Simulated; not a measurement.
# fluorite-type NiSi2 (0 0 1) on tetragonal PbTiO3 (0 0 1) (film strained to the substrate, started from cuts of the bulks and a machine-learned relaxation; slabs Pb3Ti3O9 and Ni4Si8, both on their formulas)

A periodic stack without vacuum, fluorite-type NiSi2 (0 0 1) on tetragonal PbTiO3 (0 0 1) (film strained to the substrate, started from cuts of the bulks and a machine-learned relaxation; slabs Pb3Ti3O9 and Ni4Si8, both on their formulas): substrate slab Pb3Ti3O9, film Ni4Si8, surface cells [[0, 1], [-1, 0]] and [[1, 0], [1, 1]], film strained by -0.3 and -0.3 %, outermost planes O/Ti and Si/Ni as cut, which are not the usual PbO or TiO2 terminations: the cut parts a TiO2 layer into its O atoms on one face and its Ti on the other.

The start was prepared with a machine-learned potential, and the result is one local minimum, with the in-plane cell held and forces under 0.04 eV/Å; the film can end far from its bulk form.

Level of theory: PBE (plane waves to 420 eV, PAW). Scalar-relativistic, without spin–orbit coupling; the runs are not spin-polarised. Its k-point mesh 8×8×1, Fermi–Dirac width 0.05 eV.

- interface area = 14.7 Å²
- period = 27.81 Å
- heights between the nearest atoms of the two slabs at the two interfaces = 1.83 and -0.13 Å (negative where an O atom of the oxide has sunk past the film's outermost Ni)
- Si–Ti contacts across the interfaces within 1.22 times the sum of covalent radii = 4, mean 2.65 Å
- Ni–O contacts across the interfaces within 1.22 times the sum of covalent radii = 3, mean 1.91 Å
- O–Si contacts across the interfaces within 1.22 times the sum of covalent radii = 1, mean 1.67 Å

```xyz
27
Lattice="3.8348 -0.0044 0.1801 -0.0051 3.8336 0.2030 2.2367 0.1600 27.9897" Properties=species:S:1:pos:R:3 pbc="T T T"
Pb     4.3353    -0.5507     2.0399
Ti     2.6552     3.0714     5.6728
O      2.7426     3.1676     3.9572
O      1.2831    -2.0474    -0.9470
O      3.1752     1.4138     1.3143
Pb     4.4728     1.0397     7.7592
Ti     2.4117     2.8048    10.5932
O      2.4912     2.8948     8.8829
O      2.6225     1.1210     6.1617
O      4.5384     3.0352     6.3417
Pb     4.2321     0.7739    12.6797
Ti     2.1589     2.5292    15.5903
O      2.2574     2.6337    13.8611
O      2.3861     0.8572    11.0761
O      4.3012     2.7715    11.2673
Ni     1.8772     2.2436    21.5454
Ni     3.9204     0.4680    18.8498
Ni     1.6211     1.7074    27.2748
Ni     3.7098     0.1784    24.2750
Si     3.8603     2.3133    20.2660
Si     1.9413     0.3985    20.0836
Si     2.0707     0.5092    17.3120
Si     3.9874     2.4572    17.5057
Si     3.9735     2.0328    25.6448
Si     1.7777     0.0855    25.5620
Si     1.8557     0.2569    22.8207
Si     3.7304     2.1739    22.9624
```
